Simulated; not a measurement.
System: Os vacancy in hcp Os (neutral cell). The step: one Os atom jumps into the vacancy from a nearby Os site; the atom moves 2.78 Å along (0.00, -1.01, 0.00) of the unit cell; the moving atom starts with neighbours 4 Os at 2.69, 2 Os at 2.71, Os at 2.73, 2 Os at 2.75, Os at 2.76, Os at 2.77 Å and ends with 4 Os at 2.69, 2 Os at 2.71, Os at 2.72, 2 Os at 2.75, Os at 2.76, Os at 2.78 Å. DFT values are from the program (plane-wave PAW, 420 eV unless said) in a cell of 36 host sites, spin-restricted, static, with no finite-size correction. Forms of the defect that were not tried may lie lower. For the PBE band: the saddle point's order was not checked, and it lies on a symmetry element of the cell, where a band can be held.

```json
[
 {"Level": "CHGNet universal potential (has no charge state), its own band", "Forward barrier (eV)": "0.92", "Cost of the band or of the saddle's single point": "-"},
 {"Level": "PBE, a 2×2×2 k-point mesh shifted by half a step along c, band relaxed", "Forward barrier (eV)": "3.24", "Cost of the band or of the saddle's single point": "very roughly 40 core-minutes"},
 {"Level": "PBE, a 4×4×3 k-point mesh shifted by half a step along c, same geometries", "Forward barrier (eV)": "3.09", "Cost of the band or of the saddle's single point": "around 8 core-minutes (rough)"},
 {"Level": "r2SCAN at 500 eV, a 2×2×2 k-point mesh shifted by half a step along c, same geometries", "Forward barrier (eV)": "…", "Cost of the band or of the saddle's single point": "around 5 core-minutes (rough)"}
]
```

Question: Complete the blanks.

Answer: 
- r2SCAN at 500 eV, a 2×2×2 k-point mesh shifted by half a step along c, same geometries, Forward barrier (eV): 3.29

The program is a quantum-chemistry and plane-wave code.
